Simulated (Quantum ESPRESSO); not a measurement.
Quantum ESPRESSO run on SnSe (Pnma, 8 atoms in the cell): self-consistent single point.

Method: PBE, GBRV 1.5 ultrasoft (PBE) pseudopotentials (plane waves; Quantum ESPRESSO 7.5).

```xyz
8
Lattice="11.3985 0.0000 0.0000 0.0000 4.0322 0.0000 0.0000 0.0000 4.5937" Properties=species:S:1:pos:R:3 pbc="T T T"
Sn     7.0533     3.0241     1.7298
Sn     4.3452     1.0080     2.8640
Sn    10.0445     1.0080     4.0266
Sn     1.3540     3.0241     0.5671
Se     1.6932     1.0080     2.3390
Se     9.7053     3.0241     2.2547
Se     4.0060     3.0241     0.0422
Se     7.3925     1.0080     4.5516
```

Reference input (self-consistent single point, DFT, PBE, plane waves, GBRV 1.5 ultrasoft (PBE) pseudopotentials): ecutwfc = 40 Ry; ecutrho = 200 Ry; occupations = smearing; smearing = fd; degauss = 0.000734986 Ry; potentials = {Sn: sn_pbe_v1.4.uspp.F.UPF, Se: se_pbe_v1.uspp.F.UPF}; K_POINTS = automatic 2 4 3 0 0 0; conv_thr = 1e-11 Ry; mixing_beta = 0.3. This run's input differs from it in these lines:

```diff
@@ -19,3 +19,3 @@
 &electrons
-   conv_thr = 1.0e-11
+   conv_thr = 7.3e-03
    mixing_beta = 0.3
```

Log, with long lists cut:

```
     Self-consistent Calculation

     iteration #  1     ecut=    40.00 Ry     beta= 0.30

     total energy              =    -811.60838432 Ry
     estimated scf accuracy    <       2.40839321 Ry

     iteration #  2     ecut=    40.00 Ry     beta= 0.30

     total energy              =    -811.42490764 Ry
     estimated scf accuracy    <       0.52287491 Ry

     iteration #  3     ecut=    40.00 Ry     beta= 0.30

     total energy              =    -811.58224190 Ry
     estimated scf accuracy    <       0.04119477 Ry

     iteration #  4     ecut=    40.00 Ry     beta= 0.30

     total energy              =    -811.59740775 Ry
     estimated scf accuracy    <       0.01122260 Ry

     iteration #  5     ecut=    40.00 Ry     beta= 0.30
     End of self-consistent calculation

     the Fermi energy is     8.7872 ev

!    total energy              =    -811.59376533 Ry
     estimated scf accuracy    <       0.00634946 Ry
     smearing contrib. (-TS)   =      -0.00000000 Ry
     internal energy E=F+TS    =    -811.59376533 Ry

     convergence has been achieved in   5 iterations

     Forces acting on atoms (cartesian axes, Ry/au):

     atom    1 type  1   force =    -0.04202528    0.00000000    0.06171539
     atom    2 type  1   force =     0.04202528    0.00000000   -0.06171539
     atom    3 type  1   force =     0.04202528    0.00000000    0.06171539
     atom    4 type  1   force =    -0.04202528    0.00000000   -0.06171539
     atom    5 type  2   force =    -0.01970737    0.00000000    0.01865694
   [... lines left out ...]
     Total force =     0.158888     Total SCF correction =     0.127832
   [... lines left out ...]
     SCF correction compared to forces is large: reduce conv_thr to get better values

          total   stress  (Ry/bohr**3)                   (kbar)     P=     -188.56
  -0.00125562   0.00000000   0.00000000         -184.71        0.00        0.00
   0.00000000  -0.00125050   0.00000000            0.00     -183.96        0.00
   0.00000000   0.00000000  -0.00133938            0.00        0.00     -197.03

   JOB DONE.
```

The run converged in 5 iterations. Against the reference run the free energy goes up by 4.8 meV/atom, the pressure goes from 5.00 to -18.86 GPa, the largest force goes from 0.706 to 1.920 eV/Å and the gap on the mesh goes from 0.905 to 0.951 eV. The full log also holds: “SCF correction compared to forces is large: reduce conv_thr to get better values”.

The starting cell comes from a database of computed structures (which also holds hypothetical and non-ambient phases and stackings), without a prior relaxation at this level. Its lattice was rescaled by a random factor within 2.5 % of one. The pressure of about -19 GPa and the forces above 1 eV/Å come from the loose conv_thr, not from the geometry: the tightly converged reference run gives 5.00 GPa and a largest force of 0.706 eV/Å in the same cell.

Cost on one core of a shared machine: roughly 90 s.
